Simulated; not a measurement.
# Short convergence ladders for TaS₂ (R3m, 3 atoms in the cell)

```xyz
3
Lattice="1.6605 0.9587 6.2968 -1.6605 0.9587 6.2968 0.0000 -1.9173 6.2968" Properties=species:S:1:pos:R:3 pbc="T T T"
Ta     0.0000     0.0000    15.7904
S      0.0000     0.0000     7.8999
S      0.0000     0.0000    10.9858
```

Base method: LDA (PW92), default PAW files made with PBE (plane waves).

Base settings: basis.ecutwfc = 30.9 Ry; kpoints.mp_grid.grid = 10 10 10; hamiltonian.xc = lda; hamiltonian.pseudopotentials = {kind: paw} (the program's default PAW files); scf.occupations.method = gaussian; scf.occupations.width = 0.0073 Ry.

The count of work is k-points × plane waves × bands × iterations; it is no time. Core times come from one kind of shared machine, to one figure; runs under 30 s give none.

**The cutoff for other potential files**

Level: DFT, LDA (PW92), plane waves, harder PAW files (source: dft) made with PBE.

In this ladder: hamiltonian.pseudopotentials = {kind: paw, source: dft}.

The second cell is the first with its lattice scaled by 0.98.

The mesh stays at the base's, so the ladder's end is converged at best in this setting alone.

The first pressure column holds the program's estimate of the finite-basis (Pulay) stress, which hides part of the cutoff error; the other is without it.

Only quantities that move along the ladder and can be compared are tabulated.

```csv
basis.ecutwfc,free energy less the last step's (meV/atom),energy of the compressed cell less the first (meV/atom),pressure (GPa),pressure without the Pulay estimate (GPa),largest difference of a force vector from the last step's (eV/Å),count of work / last
17.3 Ry,5565.55,4.62,-2.36,-239.40,0.065,0.12
20.9 Ry,1119.71,13.28,-2.46,-57.69,0.091,0.14
26.8 Ry,80.64,4.58,-3.42,-8.75,0.006,0.21
32.3 Ry,5.74,4.39,-3.42,-3.90,0.002,0.27
38.2 Ry,0.75,4.35,-3.43,-3.45,0.001,0.36
45.9 Ry,0.46,4.34,-3.43,-3.44,0.000,0.46
57.3 Ry,0.19,4.32,-3.43,-3.44,0.000,0.65
76.4 Ry,0.00,4.32,-3.43,-3.44,0.000,1.0
```

Coarsest basis.ecutwfc that holds the energy of the compressed cell less the first within 0.2 meV/atom of the last step, with all finer ones: 32.3 Ry, at 0.27 of the last step's count of work; the step before is off by 0.26 meV/atom.

Coarsest basis.ecutwfc that holds the forces within 0.005 eV/Å of the last step, with all finer ones: 32.3 Ry, at 0.27 of the last step's count of work; the step before is off by 0.006 eV/Å.

Coarsest basis.ecutwfc that holds the pressure within 0.5 GPa of the last step, with all finer ones: 26.8 Ry, at 0.21 of the last step's count of work; the step before is off by 0.98 GPa.

The energy difference between the two cells stays within 1 meV/atom of the last step's from 26.8 Ry on, the total only from 38.2 Ry on: much of the error is common to both cells and cancels.

At the lowest cutoff the pressure without the Pulay estimate lies 236 GPa under the last step's, the usual sign of Pulay stress in an incomplete plane-wave basis.

**The relaxed cell against the cutoff**

On TaS₂ (R3m, 3 atoms in the cell): atoms on their sites.

In this ladder: relax = cell and atoms.

The mesh stays at the base's, so the ladder's end is converged at best in this setting alone.

Only quantities that move along the ladder and can be compared are tabulated.

| basis.ecutwfc | relaxed volume (Å³/atom) | relaxation steps | core time / last (rough) |
|---|---|---|---|
| 15.4 Ry | 18.222 | 34 | 0.7 |
| 18.4 Ry | 18.235 | 19 | 0.5 |
| 21.7 Ry | 18.229 | 12 | 0.4 |
| 26.1 Ry | 18.207 | 10 | 0.4 |
| 30.9 Ry | 18.207 | 8 | 0.4 |
| 37.1 Ry | 18.201 | 8 | 0.6 |
| 46.3 Ry | 18.201 | 8 | 0.8 |
| 61.7 Ry | 18.201 | 8 | 1 |

Coarsest basis.ecutwfc that holds the relaxed volume within 0.018 Å³/atom of the last step, with all finer ones: 26.1 Ry, at about 0.4 of the last step's time; the step before is off by 0.029 Å³/atom.

On the base run: the starting cell comes from a database of computed structures (which also holds hypothetical and non-ambient phases and stackings), without a prior relaxation at this level. Its lattice was rescaled by up to half a per cent. One atom was moved a little off its site on purpose. Spin polarisation is off; with an odd number of electrons in the cell that forces a metal, and a magnetic state may lie lower. In the base run, forces exceed 1 eV/Å.

Keys are those of the program.
